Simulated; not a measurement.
Functionals compared on the (100) surface of diamond, unpaired: 0 pairs of surface atoms bonded, no caps (bottom of the slab: unlike the top, its surface atoms are bonded in pairs, with one H on each, free), in the program (plane waves, PAW). The structure was relaxed with PBE; the other rows are single points on it. Cutoff 420 eV (500 eV for r2SCAN).

Slab: 52 atoms, 11.0 Å thick at the start with caps and adatoms (thin: gaps and levels are the slab's own); k 5x5x1, smearing 0.025 eV, dipole-corrected; 8 atoms held, the rest relaxed; held to the start's symmetry, so lower structures may exist; no spin (in PBE a spin-polarised start ends 5.91 eV a cell lower), no spin-orbit, no U. The slab shows no gap on its mesh. The real clean face reconstructs into rows of bonded pairs (2x1), so this unpaired, spinless face is a hypothetical one. These notes are the PBE run's.

| functional | work function of the top face (eV) | rough cost of the single point |
|---|---|---|
| PBE | 7.26 | – |
| r2SCAN | [?] | around 5 core-minutes (rough) |

Problem. What belongs in the gaps?

Solution. 
- r2SCAN, work function of the top face (eV): 7.50

The program is a first-principles code.
